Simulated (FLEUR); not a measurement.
Worked example: self-consistent single point of ZrSiS (P1, 6 atoms in the cell) in FLEUR.

Method: PBEsol, all-electron FLAPW (FLEUR), scalar-relativistic valence.

The change in words: atoms moved at random. Reference geometry:
```
ZrSiS
1.0
    3.55425     0.00000     0.00000
    0.00000     3.55425     0.00000
    0.00000     0.00000     8.11759
Zr Si S
2 2 2
Cartesian
  0.00000   1.77713   5.93258
  1.77713   0.00000   2.18501
  0.00000   0.00000   0.00000
  1.77713   1.77713   0.00000
  1.77713   0.00000   5.05352
  0.00000   1.77713   3.06407
```

Reference input (self-consistent single point, DFT, PBEsol, all-electron FLAPW (FLEUR), scalar-relativistic valence): Kmax = 4.3 1/bohr; GmaxXC = 15 1/bohr; xcFunctional = PBEs; jspins = 1; l_soc = F; mode = hist; fermiSmearingEnergy = 0.00367493 Htr; mesh (inpgen div1-3) = 6 6 3; inpgen gamma flag = true; Gmax = 15 1/bohr; numbands = 0; maxIterBroyd = 40. This run's input differs from it in these lines:

```diff
@@ -10,8 +10,8 @@
 6
-40 0.0000000000 0.5000000000 0.7308300000
-40 0.5000000000 0.0000000000 0.2691700000
-14 0.0000000000 0.0000000000 0.0000000000
-14 0.5000000000 0.5000000000 0.0000000000
-16 0.5000000000 0.0000000000 0.6225400000
-16 0.0000000000 0.5000000000 0.3774600000
+40 0.0083440000 0.4864390000 0.7277680000
+40 0.5061990000 0.0115370000 0.2631160000
+14 -0.0076030000 -0.0107810000 -0.0004660000
+14 0.4934150000 0.4809540000 0.0055030000
+16 0.5194540000 0.0159470000 0.6277880000
+16 -0.0198080000 0.5159030000 0.3762910000
 
@@ -93,4 +93,7 @@
       <atomGroup species="Zirconium (Zr)">
-         <relPos label="                   1">-1.000/4.000 1.000/4.000 -.2691700000</relPos>
-         <relPos label="                   2">1.000/4.000 -1.000/4.000 .2691700000</relPos>
+         <relPos label="                   1">.0083440000 .4864390000 -.2722320000</relPos>
+         <force calculate="T" relaxXYZ="TTT"/>
+      </atomGroup>
+      <atomGroup species="Zirconium (Zr)">
+         <relPos label="                   2">-.4938010000 .0115370000 .2631160000</relPos>
          <force calculate="T" relaxXYZ="TTT"/>
@@ -98,4 +101,7 @@
       <atomGroup species="Silicon (Si)">
-         <relPos label="                   3">-1.000/4.000 -1.000/4.000 .0000000000</relPos>
-         <relPos label="                   4">1.000/4.000 1.000/4.000 .0000000000</relPos>
+         <relPos label="                   3">-.0076030000 -.0107810000 -.0004660000</relPos>
+         <force calculate="T" relaxXYZ="TTT"/>
+      </atomGroup>
+      <atomGroup species="Silicon (Si)">
+         <relPos label="                   4">.4934150000 .4809540000 .0055030000</relPos>
          <force calculate="T" relaxXYZ="TTT"/>
@@ -103,4 +109,7 @@
       <atomGroup species="Sulfur (S)">
-         <relPos label="                   5">1.000/4.000 -1.000/4.000 -.3774600000</relPos>
-         <relPos label="                   6">-1.000/4.000 1.000/4.000 .3774600000</relPos>
+         <relPos label="                   5">-.4805460000 .0159470000 -.3722120000</relPos>
+         <force calculate="T" relaxXYZ="TTT"/>
+      </atomGroup>
+      <atomGroup species="Sulfur (S)">
+         <relPos label="                   6">-.0198080000 -.4840970000 .3762910000</relPos>
          <force calculate="T" relaxXYZ="TTT"/>
```

Output, abridged:

```
 Iteration:     1   Distance:       7.33654395 me/bohr^3
 Iteration:     2   Distance:       6.47153313 me/bohr^3
 Iteration:     3   Distance:       4.22469776 me/bohr^3
 Iteration:     4   Distance:       3.13180439 me/bohr^3
 Iteration:     5   Distance:       2.14443993 me/bohr^3
   [... 12 lines left out ...]
 Iteration:    18   Distance:       0.00012480 me/bohr^3
 Iteration:    19   Distance:       0.00003493 me/bohr^3
 Iteration:    20   Distance:       0.00002705 me/bohr^3
 Iteration:    21   Distance:       0.00000690 me/bohr^3
 Reset of history
 Run finished successfully
 Stop message:
   Structural relaxation: new displacements generated

[file out, last iteration]
             iter=     22
[...]
          total density-effective poten   -1.3821191261E+04
          total charge density-energy d   -3.1543612522E+02
 Updated energy parameters for spin:           1
[...]
 fermi energy and band-weighting factors:
    0.576637    0.594639

[...]
FERMIE:
          first approx. to ef    (T=0)  :   0.396394 htr   (energy of the highest occ. eigenvalue)
          number of occ. states  (T=0)  :       1232
          first approx. to seigv (T=0)  :  -7.576249 htr
          sum of weights of occ. states :  22.000000
          sum of semicore charge        :   0.000000 e
FERHIS:  Fermi-Energy by histogram:
          bandgap                     :   0.006030 htr
   [... lines left out ...]
          charge neutrality (T=0)     :   0.000000    (zero if the highest occ. eigenvalue is "entirely" occupied)
     EF_NEWTON:  Adjust Fermi-Energy by Newton-Method.
 Direct bandgap for spin            1 :    7.8295652530583348E-003  Htr
 ---->    free energy=                     -8570.8174861910 htr
   [... lines left out ...]
 TOTAL FORCE FOR ATOM TYPE=  4  X=  3.314   Y=  3.230   Z=  0.084
                       FX_TOT= 0.002007 FY_TOT= 0.010072 FZ_TOT=-0.014107
 TOTAL FORCE FOR ATOM TYPE=  5  X= -3.228   Y=  0.107   Z= -5.710
                       FX_TOT=-0.010009 FY_TOT=-0.013467 FZ_TOT=-0.008137
 TOTAL FORCE FOR ATOM TYPE=  6  X= -0.133   Y= -3.251   Z=  5.772
                       FX_TOT= 0.014742 FY_TOT=-0.002313 FZ_TOT=-0.000854
```

The run converged in 21 iterations. FLEUR gives forces in its relaxation mode, with a further iteration, so its stop message speaks of a relaxation. Against the reference run the free energy rises by 28.1 meV/atom and the largest force goes from 0.061 to 1.157 eV/Å.

The starting cell comes from a database of computed structures (which also holds hypothetical and non-ambient phases and stackings), without a prior relaxation at this level. For this run, on top of that: atoms moved at random. Values depend on the basis (sphere radii, cutoffs, local orbitals), which need not be converged. Forces in this geometry exceed 1 eV/Å. The log's line on a gap gives a spacing of levels on this mesh, which the program prints for metals too.

Cost on one core of a shared machine: roughly 20 min.
